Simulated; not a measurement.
# Response to strain in Nb3Sn

The parent structure is Nb$_{3}$Sn in the A15 (Cr3Si type) structure (space group Pm-3n, No. 223; a = 5.259 Å). Axes: x, y, z lie along the cube axes.

Strains are applied to the cell and any free atomic positions relax; under biaxial strain the out-of-plane vector relaxes too.

Method: PBEsol, no spin-orbit coupling.

Candidates:
(a) biaxial strain −0.64 %, plane normal [110], relaxed out of plane
(b) biaxial strain +0.74 %, plane normal [001], relaxed out of plane
(c) biaxial strain +1.81 %, plane normal [001], relaxed out of plane

Notes on the quantities. energy relative to the base: free energy F.

Question: Order them by energy relative to the base, lowest first.

Answer: (a) biaxial strain −0.64 %, plane normal [110], relaxed out of plane (+0.2 meV/atom), (b) biaxial strain +0.74 %, plane normal [001], relaxed out of plane (+0.9 meV/atom), (c) biaxial strain +1.81 %, plane normal [001], relaxed out of plane (+8.1 meV/atom)

Without a gap, meshes like the base's 9×9×9 leave anisotropic stresses uncertain by several tenths of a GPa, and small strain energies with them. Whether these cells are dynamically stable was not tested. All final runs are without spin polarisation.
